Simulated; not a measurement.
Take ZrN in the rock salt structure (space group Fm-3m, No. 225; a = 4.586 Å) as the base.

The values are results of Kohn–Sham DFT with the r2SCAN functional, run with PAW and 500 eV plane waves, scalar-relativistic without spin-orbit coupling, not measurements.

Base values:

* **Gap character**: absent
* **Band gap**: zero
* **Volume per atom**: 12.06 Å³

Perturbation: Y takes the place of Zr on all its sites, then cell and atoms are relaxed.

Tabulated Pauling electronegativity and covalent radius: Zr 1.33, 1.75 Å; Y 1.22, 1.90 Å.

Task: What does the calculation give for the gap character, band gap, electron mass and volume per atom after the change?

Result: The gap character becomes indirect, Γ → X (base: absent); the band gap goes from zero to 0.58 eV; the electron mass is 1.3 mₑ along k, 0.15 mₑ across (at X); the volume per atom grows by 2.61 Å³ to 14.67 Å³.

Effective masses come from finite differences of ±0.01 Å⁻¹. Along k means along the line from Γ to the band edge. Whether these cells are dynamically stable was not tested. All final runs are without spin polarisation. An odd electron count without spin: ZrN.
